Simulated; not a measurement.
Base system: VO$_{2}$ in the rutile structure (space group P4_2/mnm, No. 136; a = 4.584 Å, c = 2.839 Å; ferromagnetic).

The other end (x = 1) is CrO2 in the rutile structure (space group P4_2/mnm, No. 136; ferromagnetic): 9.62 Å³/atom, gap zero.

All numbers come from Kohn–Sham DFT with the PBE functional, run with PAW and 420 eV plane waves, without spin-orbit coupling.

For the base:

```
Quantity                         Value
-----------------------------  -------
Largest site moment            0.83 μB
Shortest interatomic distance  1.922 Å
```

It is then changed as follows: Cr replaces 75.0 % of the V, ordered in a cell of 12 atoms (starting symmetry Pmmm) and fully relaxed.

Tabulated Pauling electronegativity and covalent radius: V 1.63, 1.53 Å; Cr 1.66, 1.39 Å.

Starting cell:

```
CELL_PARAMETERS angstrom
      0.00000     0.00000    -2.81531
     -4.54607    -4.54607     0.00000
     -4.54607     4.54607     0.00000
ATOMIC_POSITIONS crystal
  Cr 0.00000 0.00000 0.00000
  Cr 0.00000 0.50000 0.50000
  Cr 0.50000 0.50000 0.00000
  V  0.50000 0.00000 0.50000
  O  0.00000 0.69997 0.00000
  O  0.00000 0.19997 0.50000
  O  0.50000 0.50000 0.69997
  O  0.50000 0.00000 0.19997
  O  0.50000 0.50000 0.30003
  O  0.50000 0.00000 0.80003
  O  0.00000 0.30003 0.00000
  O  0.00000 0.80003 0.50000
```

Question: Predict the new largest site moment, deviation of the volume from the linear and shortest interatomic distance.

Answer: The largest site moment rises by 1.01 μB, from 0.83 μB to 1.84 μB; the deviation of the volume from the linear (Vegard-type) interpolation is +0.1 %; the shortest interatomic distance drops by 0.021 Å, from 1.922 Å to 1.901 Å.

These are small ordered cells, not random alloys; other orderings at the same x differ. Stability against distortions was not tested. No Hubbard U is applied and the magnetic state is the run's own (VCr3O8 ferromagnetic; CrO2 ferromagnetic); other magnetic orders, some of which fit in these same cells, were not tried and can change the gap.
